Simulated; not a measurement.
Consider Ag in the fcc (Cu type) structure (space group Fm-3m, No. 225; a = 4.148 Å; relaxed with 0.1 eV smearing). Axes: x, y, z lie along the cube axes.

Computed with PBE, without spin-orbit coupling.

Strains are applied to the cell and any free atomic positions relax.

One change was made to it. Results:

```csv
quantity,base,after
"pressure (mean of the normal stresses, compression positive)",0.0 GPa,-1.6 GPa
energy relative to the base (free energy F),0 meV/atom,+3.7 meV/atom
```

Problem. Name the change that was made.
A) strain tensor (xx, yy, zz, yz, xz, xy) = (−0.98, +0.21, +1.67, +1.66, +0.55, +0.30) %
B) strain tensor (xx, yy, zz, yz, xz, xy) = (+2.25, +0.36, −0.61, +0.69, −0.81, −0.53) %
C) isotropic strain −4.58 %
D) strain tensor (xx, yy, zz, yz, xz, xy) = (−0.45, +0.56, −1.12, −0.63, +0.49, +1.26) %
E) uniaxial strain ε_zz = −1.80 %

Solution. B, strain tensor (xx, yy, zz, yz, xz, xy) = (+2.25, +0.36, −0.61, +0.69, −0.81, −0.53) %. For comparison, the pressure in the other runs: strain tensor (xx, yy, zz, yz, xz, xy) = (−0.45, +0.56, −1.12, −0.63, +0.49, +1.26) % gives 1.0 GPa; isotropic strain −4.58 % gives 19.2 GPa; strain tensor (xx, yy, zz, yz, xz, xy) = (−0.98, +0.21, +1.67, +1.66, +0.55, +0.30) % gives -0.7 GPa; uniaxial strain ε_zz = −1.80 % gives 1.7 GPa.

No phonon test of stability was made.
